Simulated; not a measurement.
# InSe, pressure series

The reference is InSe (space group R3m, No. 160; a = 4.0369 Å, c = 24.9026 Å (hexagonal axes); layered, stacked along the Cartesian z axis).

Cell and atoms are relaxed at each pressure.

Calculations: Kohn–Sham DFT with the PBE-D3(BJ) functional, run with PAW and 420 eV plane waves, without spin-orbit coupling, earlier PAW set.

Candidates:
(a) pressure 50 GPa
(b) pressure 100 GPa
(c) pressure 7 GPa

Base values:

| Property | Value |
|---|---|
| c/a ratio | 6.169 |

Question: Order them by c/a ratio, highest first.

Answer: (b) pressure 100 GPa (9.909), (a) pressure 50 GPa (9.764), (c) pressure 7 GPa (6.084)

The mesh was chosen for an insulator and is coarse for the gapless case. From pressure 50 GPa on, the axis ratios lie over 15 % from the base's, so the cell there is far from its starting form. Load acts through the strain it causes; cell and atoms are relaxed under it. No phonon test of stability was made. No other phases were tried under pressure. All final runs are without spin polarisation.
